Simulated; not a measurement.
ZnS (R3m), the program with r2SCAN with spin-orbit coupling, rigid bands: Condition of this run: uniaxial stress along [111] of 2 GPa (compression positive) (the target of the relaxation). band gap 2.65 eV, N_c = 2.24e18 cm⁻³ and N_v = 2.10e19 cm⁻³ at 300 K, conductivity masses, averaged over directions, of 0.206 mₑ (electrons) and 0.641 mₑ (holes). Under this stress holes are much lighter along [111] than across it, while electrons stay nearly isotropic. Take k_BT = 0.02585 eV.

Problem. What thermal injection velocity √(2k_BT/πm) limits a ballistic channel?

Solution. 1.19e7 cm/s for electrons and 6.72e6 cm/s for holes, a ratio of √(m_h/m_e) = 1.76, for dilute carriers and the averaged masses. The holes' true value depends strongly on the channel's direction.

Problem. Find the intrinsic carrier density and the intrinsic Fermi level.

Solution. n_i = √(N_c N_v) exp(−E_g/2k_BT) = 6.86e18 × exp(−51.25) = 3.8e-4 cm⁻³. The level lies (k_BT/2) ln(N_v/N_c) = 29 meV from mid-gap (positive towards the conduction band). Each 0.1 eV added to the gap lowers n_i by a factor of 6.9.

Problem. A film of it is 5 nm thick. Estimate the confinement energies in an infinite well.

Solution. ħ²π²/(2m t²) = 0.376 eV·nm²/(m/mₑ × t²) gives 73.0 meV for electrons and 23.5 meV for holes, so the gap would widen to about 2.75 eV. Finite barriers and nonparabolic bands lower this, and with several valleys or bands the heaviest mass along the normal sets the lowest level, not this average.

Rigid, parabolic bands with the computed gap; masses take one relaxation time for all states.
